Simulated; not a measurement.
Take CrCuO2 (space group R-3m, No. 166; a = 2.964 Å, c = 16.920 Å (hexagonal axes); ferromagnetic) as the base. Axes: x lies along a and z along c of the hexagonal cell.

Structures relaxed with PBEsol (PAW; 420 eV plane waves; scalar-relativistic without spin-orbit coupling).

Base:

Simulated powder pattern, Cu Kα1, λ = 1.54056 Å (kinematic, ideal powder, no thermal factors, no anomalous dispersion; the 14 strongest lines at most, above 2 %, up to 2θ = 90°):

| 2θ (°) | I/Imax (%) | hkl |
|---|---|---|
| 31.70 | 31 | (006) |
| 35.34 | 11 | (101) |
| 36.55 | 100 | (012) |
| 41.10 | 37 | (104) |
| 56.32 | 31 | (018) |
| 62.64 | 24 | (110) |
| 66.08 | 19 | (1 0 10) |
| 66.22 | 3.9 | (0 0 12) |
| 71.92 | 16 | (116) |
| 74.76 | 9.9 | (202) |
| 77.69 | 5.3 | (024) |
| 89.18 | 7.2 | (208) |
| 89.57 | 3.6 | (0 1 14) |

Perturbation: uniaxial stress, 2 GPa compression along x; all other stress components relax to zero.

How do the reflections move or split?


Simulated powder pattern, Cu Kα1, λ = 1.54056 Å (kinematic, ideal powder, no thermal factors, no anomalous dispersion; the 14 strongest lines at most, above 2 %, up to 2θ = 90°):

```
2θ (°)  d (Å)  I/Imax (%)        hkl
------  -----  ----------  ---------
31.63   2.827          47      (006)
35.59   2.520          11      (101)
36.49   2.461          51      (012)
36.78   2.441         100   (1 0 -2)
40.98   2.200          19   (0 1 -4)
41.31   2.184          37      (104)
56.22   1.635          16      (018)
56.39   1.630          31   (1 0 -8)
62.70   1.480          25      (110)
63.34   1.467          12   (2 -1 0)
65.88   1.417         9.9  (0 1 -10)
66.14   1.412          20   (1 0 10)
71.97   1.311         8.0      (116)
75.36   1.260         9.8      (202)
```

The indices refer to the base's conventional cell; one index is shown for lines that coincide. The space group is now C2/m (No. 12).

Load acts through the strain it causes; cell and atoms are relaxed under it. Beyond what the load breaks, stability against distortions was not tested. No Hubbard U is applied and the magnetic state is the run's own (CrCuO2 ferromagnetic); small cells can't hold the antiferromagnetic order that many such compounds have, so gaps and moments can be off.
